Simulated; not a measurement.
**Band offsets of BaHfO3 against SrHfO3**

Offsets in eV, BaHfO3 less SrHfO3, by the potential line-up in superlattices of n layers of SrHfO3 and m of BaHfO3; unequal periods and cells without a usable line-up are left out; lattices are PBE's; HSE06 edges stand on the PBE line-up; where a layer carries a field, the mean of both interfaces. Materials are held in the type named, stable or not. Perovskites are cubic and untilted by symmetry.

Levels used, each named beside its values: PBE (plane waves to 420 eV, PAW); HSE06 (plane waves to 420 eV, PAW). Geometries and values that name no level are of the first. Spin–orbit coupling is left out; PBE gaps are too small against experiment. HSE06 ran on meshes of its own (5×5×5); its edges and gaps are taken over the mesh and over extra points off it, mostly where PBE has its edges.

```json
[
 {"type and plane": "(1) cubic perovskite (001)", "in-plane lattice": "BaHfO3", "n/m": "4/4", "interfaces": "plain", "ΔEv PBE": "-0.15", "ΔEc PBE": "–", "ΔEv HSE06": "-0.16", "ΔEc HSE06": "?"},
 {"type and plane": "(2) cubic perovskite (001)", "in-plane lattice": "KTaO3", "n/m": "4/4", "interfaces": "left-cation", "ΔEv PBE": "-0.13", "ΔEc PBE": "–", "ΔEv HSE06": "-0.14", "ΔEc HSE06": "-0.35"},
 {"type and plane": "(3) cubic perovskite (001)", "in-plane lattice": "KTaO3", "n/m": "4/4", "interfaces": "plain", "ΔEv PBE": "-0.13", "ΔEc PBE": "–", "ΔEv HSE06": "-0.14", "ΔEc HSE06": "-0.35"},
 {"type and plane": "(4) cubic perovskite (001)", "in-plane lattice": "SrHfO3", "n/m": "4/4", "interfaces": "plain", "ΔEv PBE": "-0.12", "ΔEc PBE": "–", "ΔEv HSE06": "-0.13", "ΔEc HSE06": "-0.33"}
]
```

Task: What belongs in the gaps?

Result: 
- (1) cubic perovskite (001), ΔEc HSE06: -0.22
